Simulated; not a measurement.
Consider Ti in the hcp (Mg type) structure (space group P6_3/mmc, No. 194; a = 2.9398 Å, c = 4.6540 Å; relaxed with 0.1 eV smearing). Axes: x lies along a and z along c of the hexagonal cell.

(Cell as relaxed with PBE.)

Levels (PAW): PBE (420 eV, spin-orbit coupling left out); PBEsol (420 eV, no SOC).

Each level relaxes its own structure.

| base | PBE | PBEsol |
|---|---|---|
| volume per atom | 17.42 Å³ | 16.74 Å³ |
| lattice parameter a | 2.940 Å | 2.902 Å |
| band gap | zero | zero |

Modification: the symmetric strain tensor [-0.0122 0.0044 0.0238; 0.0044 0.0106 0.0046; 0.0238 0.0046 0.0007]; the atoms relax in the strained cell.

```json
[
 {"quantity": "pressure (mean of the normal stresses, compression positive)", "PBE": "0.2 GPa", "PBEsol": "?"},
 {"quantity": "energy relative to the base (free energy F)", "PBE": "+6.4 meV/atom", "PBEsol": "?"}
]
```

Question: Given the PBE results, estimate those of PBEsol.

Answer: 
- pressure (mean of the normal stresses, compression positive), PBEsol: 0.1 GPa
- energy relative to the base (free energy F), PBEsol: +6.0 meV/atom

PBE's energy relative to the base lies 0.4 meV/atom above PBEsol's. Neither level is exact; PBEsol is the comparison here, not a measurement.

No phonon test of stability was made. All final runs are without spin polarisation.
